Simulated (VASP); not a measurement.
# SrTe: band gap against strain

SrTe (rock salt, Fm-3m, 36.176 Å³/atom and stress up to 0.01 GPa in the relaxed cell, cube axes along x, y and z) under an equal strain ε along x and y, with z held. PBEsol in VASP (plane waves, PAW), 480 eV, 8×8×8 Γ-centred mesh, Gaussian smearing 0.05 eV; ions are relaxed, or left where forces stay under 0.02 eV/Å, within the symmetry of each cell. Gaps are the smallest on the run's k-mesh, which can miss an edge that lies off it, without spin-orbit coupling; in all rows the valence edge lies at Γ and the conduction edge at about 1.0 Å⁻¹ from Γ.

Here s stands for strain and Eg for gap.

| strain (%) | gap (eV) |
|---|---|
| -3.00 | ? |
| -1.50 | 1.45 |
| -1.00 | 1.49 |
| -0.50 | 1.52 |
| 0.00 | 1.55 |

### Question
Fit Eg against s with a straight line, and predict the withheld value at s = -3.00.

### Answer
Means: s -0.75000, Eg 1.502. About the means, the sum of products is 0.082500 and the sum of squares of s is 1.2500; the slope is their ratio. Least squares gives Eg = 1.552 + 0.0660·s. Residuals (row less fit): -0.003, 0.004, 0.001, -0.002; standard error 0.004 (degrees of freedom: 2). Over these rows the gap moves by 6.6 ± 0.3 eV per unit strain. At the withheld row, Eg = 1.552 + 0.0660 × (-3.0) = 1.354 eV. The calculation gives 1.35 eV, which the fit meets to the printed digits. The row lies outside the fitted rows, so this is an extrapolation. The scatter of the fitted rows lies at the last printed digit.

Spin-orbit coupling is left out, which can shift this property for SrTe. Rows are the converged runs of the series near zero and its far end, less any whose ions stayed unrelaxed beside relaxed ones; series whose fitted rows scatter by over a few per cent of the range, as at a crossing or softening among them, aren't shown in this form. Most that stay on the fit to the last digits aren't either.
